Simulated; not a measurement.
Defect: interstitial H in spinel MgAl2O4, charge state -1. The step: a direct jump of one H atom; the atom moves 2.88 Å along (0.00, -0.25, -0.25) of the unit cell; the moving atom starts with neighbours 2 Mg at 1.68 Å and ends with 2 Mg at 1.68 Å. A PBE band (plane-wave PAW, the Γ point alone, 56 host sites, 112 SCF runs with any check of the saddle's order, static, no finite-size correction) gives a forward barrier of 0.44 eV. The saddle point's order was not checked. The charge state is imposed; whether it is stable for some Fermi level was not computed. Sites that were not tried may lie lower.

Single points at the band's start and saddle point can refine it. Rough cost of one point, in units of the band's mean SCF on the same machine:

| Level | Cost of one point |
|---|---|
| PBE, a 2×2×2 k-point mesh shifted by half a step | about 7 |
| r2SCAN at 500 eV, the Γ point alone | about 4 |

Task: Which of these move the barrier by more than 0.1 eV, and how far does each move it?

Result: Not one does. PBE, a 2×2×2 k-point mesh shifted by half a step: -0.05 eV; r2SCAN at 500 eV, the Γ point alone: +0.05 eV. Each functional is compared with PBE at the same k-points.

The program is a code for electronic structure.
